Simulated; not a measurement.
Start from Pt in the fcc (Cu type) structure (space group Fm-3m, No. 225; a = 3.9721 Å; relaxed with 0.1 eV smearing). Axes: x, y, z lie along the cube axes.

The values are results of Kohn–Sham DFT with the PBE functional, run with PAW and 420 eV plane waves, without spin-orbit coupling, not measurements.

For the base:

| Quantity | Result |
|---|---|
| Shortest interatomic distance | 2.809 Å |
| Pressure | 0.0 GPa |
| Band gap | zero |

It is then changed as follows: uniaxial strain ε_zz = −2.00 %, all other strain components held at zero; the atoms relax in the strained cell.

Problem. Predict the new energy relative to the base.

Solution. The energy increases by 6.3 meV/atom.

Problem. Predict the new shortest interatomic distance.

Solution. The shortest interatomic distance decreases by 0.028 Å, from 2.809 Å to 2.781 Å.

Problem. What does the calculation give for the pressure after the change?

Solution. The pressure (mean of the normal stresses, compression positive) goes from zero to 5.3 GPa.

Problem. What does the calculation give for the band gap after the change?

Solution. The band gap stays zero.

Stability against distortions was not tested. The final runs are not spin-polarised.
